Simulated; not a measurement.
B on the C site in 6H silicon carbide (start: the C(k) site; 144-site cell, 2×2×1 shifted sampling). Method: PBE, PAW (plane waves to 420 eV). Total energies of the localised charge states, counted from that of charge 0, and their image corrections (point charge with alignment); the host's valence-band maximum lies at 9.344 eV on the cells' energy zero and its gap is 2.01 eV.

```json
[
 {"charge": "0", "moment (μB)": "1.0", "E − E(first) (eV)": "0.000", "correction (eV)": "0.000"},
 {"charge": "−1", "moment (μB)": "not spin-polarised", "E − E(first) (eV)": "9.509", "correction (eV)": "0.155"}
]
```

Q: Derive the transition levels above the valence-band maximum and say which of them are thermodynamic.

A: A level is the Fermi energy at which two charges have equal formation energy: ε(q/q′) = [E(q′) + corr(q′) − E(q) − corr(q)] / (q − q′) − E_VBM.
ε(0/−1) = [(9.509 + 0.155) − (0.000 + 0.000)] / 1 − 9.344 = 0.32 eV
Thermodynamic levels at least 0.1 eV inside the gap: (0/−1) at 0.32 eV. They hold to tenths of an eV in this cell. Charges with a result: +1, 0, −1. Others weren't obtained, and one of them could lie lower, also by skipping a charge. Charge +1 has its level within 0.1 eV of a band edge or past it. Flagged in the runs: a host whose relaxation on this sampling wasn't shown to rest.
